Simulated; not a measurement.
```yaml
crystal:
  lattice:
    - [3.61162, 0.00000, 0.00000]
    - [0.00000, 3.61162, 0.00000]
    - [0.00000, 0.00000, 3.61162]
  atoms:
    - { symbol: Cr, position: [0.00000, 0.00000, 0.00000] }
    - { symbol: Bi, position: [0.50000, 0.50000, 0.50000] }
```

Spin-polarised, with starting moments of sign Cr+ Bi0.

Computed with r2SCAN (PAW; 500 eV plane waves; no SOC). Γ-centred 13×13×13 mesh, Fermi–Dirac width 0.05 eV.

**Question.** Estimate the largest site moment.

**Answer.** 4.2 μB.

**Question.** What band gap does the calculation give?

**Answer.** Zero.

Magnetic state unchecked against other starts. A substituted structure can be a hypothetical phase: it was relaxed in the symmetry of its start and not tested for stability.
